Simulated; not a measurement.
Starting structure for Si on the 1x1 (110) surface of bcc Mo, one in a 2x2 cell, started at the site 'hollow Mo-Mo-Mo'.

```yaml
crystal:
  lattice:
    - [5.47470, 0.00000, 0.00000]
    - [-1.82490, 5.16159, 0.00000]
    - [0.00000, 0.00000, 26.00000]
  atoms:
    - { symbol: Mo, position: [0.25000, 0.25000, 0.37429] }
    - { symbol: Mo, position: [0.25000, 0.75000, 0.37429] }
    - { symbol: Mo, position: [0.75000, 0.25000, 0.37429] }
    - { symbol: Mo, position: [0.75000, 0.75000, 0.37429] }
    - { symbol: Mo, position: [0.00000, 0.00000, 0.45665] }
    - { symbol: Mo, position: [0.00000, 0.50000, 0.45665] }
    - { symbol: Mo, position: [0.50000, 0.00000, 0.45665] }
    - { symbol: Mo, position: [0.50000, 0.50000, 0.45665] }
    - { symbol: Mo, position: [0.25000, 0.25000, 0.54335] }
    - { symbol: Mo, position: [0.25000, 0.75000, 0.54335] }
    - { symbol: Mo, position: [0.75000, 0.25000, 0.54335] }
    - { symbol: Mo, position: [0.75000, 0.75000, 0.54335] }
    - { symbol: Mo, position: [0.00000, 0.00000, 0.62571] }
    - { symbol: Mo, position: [0.00000, 0.50000, 0.62571] }
    - { symbol: Mo, position: [0.50000, 0.00000, 0.62571] }
    - { symbol: Mo, position: [0.50000, 0.50000, 0.62571] }
    - { symbol: Si, position: [0.18750, 0.31250, 0.70802] }
```

All values below come from PBE (plane waves to 420 eV, PAW).

Slab: 17 atoms, 6.5 Å thick at the start under the adsorbate (thin: gaps and levels are the slab's own); k 6x6x1, smearing 0.1 eV, dipole-corrected; 8 atoms held, the rest relaxed; held to the start's symmetry, so lower structures may exist; no spin, no spin-orbit, no U, no dispersion correction. Held atoms (counted from 1): 1, 2, 3, 4, 5, 6, 7, 8.

Q: Which atoms move most when this structure relaxes, how far, and what energy is gained?

A: the energy falls by 0.64 eV. At the end it is bonded to 4 Mo. In PBE it is, or lies within 0.03 eV of, the lowest of the starts that converged. Moves over a fifth of the largest (Å, atoms counted from 1):

| atom | Δx | Δy | Δz |
|---|---|---|---|
| Si17 | 0.46 | -0.32 | -0.34 |

Path of the relaxation:

```tsv
step	E − E_final (eV)	largest force component (eV/Å)
1	0.637	2.073
2	0.229	0.864
3	0.089	0.396
4	0.024	0.166
5	0.000	0.032
6	0.000	0.008
```
